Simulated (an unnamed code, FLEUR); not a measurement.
An unnamed-code input for a self-consistent single point of TaAs (I4_1md, 4 atoms in the cell) (DFT, PBE, plane waves, PAW files):

Unnamed-code input:
```yaml
# TaAs
crystal:
  lattice:
    - [-1.747642, 1.747642, 5.955959]
    - [1.747642, -1.747642, 5.955959]
    - [1.747642, 1.747642, -5.955959]
  atoms:
    - { symbol: Ta, position: [0.499970, 0.999970, 0.500000] }
    - { symbol: Ta, position: [0.749970, 0.749970, 0.000000] }
    - { symbol: As, position: [0.082630, 0.582630, 0.500000] }
    - { symbol: As, position: [0.332630, 0.332630, 0.000000] }
kpoints:
  mp_grid: { grid: [8, 8, 8] }
hamiltonian:
  xc: pbe
  pseudopotentials: { paw: { folder: ./paw }, kind: paw }
scf:
  occupations: { method: gaussian, width: 0.01 Ry }
output:
  forces: true
  eigenvalues: true
  stress: true
```

Task: Translate this input to FLEUR.

Result: One input that does it (others would too):

Input of the input generator:

```
TaAs FLAPW
&input film=f /
-0.2710191838 0.2710191838 0.9236326131
0.2710191838 -0.2710191838 0.9236326131
0.2710191838 0.2710191838 -0.9236326131
12.1857231543
1.0 1.0 1.0

4
73 0.4999700000 0.9999700000 0.5000000000
73 0.7499700000 0.7499700000 0.0000000000
33 0.0826300000 0.5826300000 0.5000000000
33 0.3326300000 0.3326300000 0.0000000000

&comp jspins=1 /
&kpt div1=8 div2=8 div3=8 gamma=t /
&end /
```

```xml
<?xml version="1.0" encoding="UTF-8" standalone="no"?>
<fleurInput fleurInputVersion="0.39">
   <comment>
      TaAs FLAPW                                                                                          
   </comment>
   <calculationSetup>
      <cutoffs Kmax="4.4" Gmax="17.6" GmaxXC="17.6" numbands="0"/>
      <scfLoop itmax="80" minDistance="0.00001" maxIterBroyd="99" imix="Anderson" alpha="0.05" precondParam="0.0" spinf="2.0"/>
      <coreElectrons ctail="T" frcor="F" kcrel="0" coretail_lmax="0"/>
      <xcFunctional name="pbe" relativisticCorrections="F"/>
      <magnetism jspins="1"/>
      <soc l_soc="F" theta="0.0" phi="0.0" spav="F"/>
      <expertModes spex="0" secvar="F"/>
      <geometryOptimization l_f="T" forcealpha="1.0" forcemix="BFGS" epsdisp="0.00001" epsforce="0.00001"/>
      <ldaU l_linMix="F" mixParam="0.05" spinf="1.0"/>
   </calculationSetup>
   <cell>
      <bzIntegration valenceElectrons="84.0" mode="gauss" fermiSmearingEnergy="0.00499791">
         <kPointListSelection listName="default-1"/>
         <!-- k-points included here -->
         <xi:include xmlns:xi="http://www.w3.org/2001/XInclude" href="kpts.xml"> </xi:include>
      </bzIntegration>
      <!-- symmetry operations included here -->
      <xi:include xmlns:xi="http://www.w3.org/2001/XInclude" href="sym.xml"> </xi:include>
      <bulkLattice scale="1.0">
         <bravaisMatrix>
            <row-1>   -3.3025647432911476     3.3025647432911476    11.2551313195192826</row-1>
            <row-2>    3.3025647432911476    -3.3025647432911476    11.2551313195192826</row-2>
            <row-3>    3.3025647432911476     3.3025647432911476   -11.2551313195192826</row-3>
         </bravaisMatrix>
      </bulkLattice>
   </cell>
   <atomSpecies>
      <species name="Tantalum (Ta)" element="Ta" atomicNumber="73">
         <mtSphere radius="2.29" gridPoints="807" logIncrement="0.016"/>
         <atomicCutoffs lmax="10" lnonsphr="8"/>
         <electronConfig flipSpins="F">
            <coreConfig>(1s1/2) (2s1/2) (2p1/2) (2p3/2) (3s1/2) (3p1/2) (3p3/2) (4s1/2) (3d3/2) (3d5/2) (4p1/2) (4p3/2) (4d3/2) (4d5/2)</coreConfig>
            <valenceConfig>(5s1/2) (5p1/2) (5p3/2) (6s1/2) (4f5/2) (4f7/2) (5d3/2) (5d5/2)</valenceConfig>
            <stateOccupation state="(5d3/2)" spinUp="0.6" spinDown="0.6"/>
            <stateOccupation state="(5d5/2)" spinUp="0.9" spinDown="0.9"/>
         </electronConfig>
         <energyParameters s="6" p="6" d="5" f="5"/>
         <lo type="SCLO" l="0" n="5" eDeriv="0"/>
         <lo type="SCLO" l="1" n="5" eDeriv="0"/>
         <lo type="SCLO" l="3" n="4" eDeriv="0"/>
      </species>
      <species name="Arsenic (As)" element="As" atomicNumber="33">
         <mtSphere radius="2.29" gridPoints="807" logIncrement="0.015"/>
         <atomicCutoffs lmax="10" lnonsphr="8"/>
         <electronConfig flipSpins="F">
            <coreConfig>(1s1/2) (2s1/2) (2p1/2) (2p3/2) (3s1/2) (3p1/2) (3p3/2)</coreConfig>
            <valenceConfig>(4s1/2) (3d3/2) (3d5/2) (4p1/2) (4p3/2)</valenceConfig>
            <stateOccupation state="(4p1/2)" spinUp="0.5" spinDown="0.5"/>
            <stateOccupation state="(4p3/2)" spinUp="1.0" spinDown="1.0"/>
         </electronConfig>
         <energyParameters s="4" p="4" d="3" f="4"/>
         <lo type="HELO" l="2" n="4" eDeriv="0"/>
      </species>
   </atomSpecies>
   <atomGroups>
      <atomGroup species="Tantalum (Ta)">
         <relPos label="                   1">.4999700000 -.0000300000 1.000/2.000</relPos>
         <relPos label="                   2">-.2500300000 -.2500300000 .0000000000</relPos>
         <force calculate="T" relaxXYZ="TTT"/>
      </atomGroup>
      <atomGroup species="Arsenic (As)">
         <relPos label="                   3">.0826300000 -.4173700000 1.000/2.000</relPos>
         <relPos label="                   4">.3326300000 .3326300000 .0000000000</relPos>
         <force calculate="T" relaxXYZ="TTT"/>
      </atomGroup>
   </atomGroups>
   <output dos="F" band="F" slice="F">
      <checks vchk="F" cdinf="F"/>
      <bandDOS minEnergy="-.5*Htr" maxEnergy="0.5*Htr" sigma="0.015" storeEVData="T"/>
      <vacuumDOS vacdos="F" integ="F" star="F" nstars="0" locx1="0.0" locy1="0.0" locx2="0.0" locy2="0.0" nstm="0" tworkf="0.0"/>
      <unfoldingBand unfoldBand="F" supercellX="1" supercellY="1" supercellZ="1"/>
      <plotting iplot="0" polar="F">
         <plot TwoD="T" vec1="  1.0  0.0  0.0" vec2="  0.0  1.0  0.0" vec3="  0.0  0.0  1.0" zero="  0.0  0.0  0.0" file="plot"/>
      </plotting>
      <chargeDensitySlicing numkpt="0" minEigenval="0.0" maxEigenval="0.0" nnne="0" pallst="F"/>
      <specialOutput eonly="F"/>
      <magneticCircularDichroism mcd="F" energyLo="-10.0" energyUp="0.0"/>
   </output>
  <!-- We include the file relax.xml here to enable relaxations (see documentation) -->
  <xi:include xmlns:xi="http://www.w3.org/2001/XInclude" href="relax.xml"> <xi:fallback/> </xi:include>
</fleurInput>
```

Basis, cutoffs, solver keys and any potentials are the target program's own. This input uses DFT, PBE, all-electron FLAPW (FLEUR), scalar-relativistic valence. The width in Ry is rounded to four decimals. The FLEUR input gives forces but not the stress that the unnamed-code input also asks for. Both were run: largest force 0.006 eV/Å in the unnamed code and 0.013 in FLEUR.

On the unnamed code: the starting cell comes from a database of computed structures (which also holds hypothetical and non-ambient phases and stackings), without a prior relaxation at this level. Its lattice was rescaled by a random factor within 2.5 % of one. Spin-orbit coupling is off. Spin polarisation is off. With a pressure of about -5 GPa the cell is away from its equilibrium volume at this level.

On FLEUR: the starting cell comes from a database of computed structures (which also holds hypothetical and non-ambient phases and stackings), without a prior relaxation at this level. Its lattice was rescaled by a random factor within 2.5 % of one. Spin-orbit coupling is off. Spin polarisation is off. Values depend on the basis (sphere radii, cutoffs, local orbitals), which need not be converged.
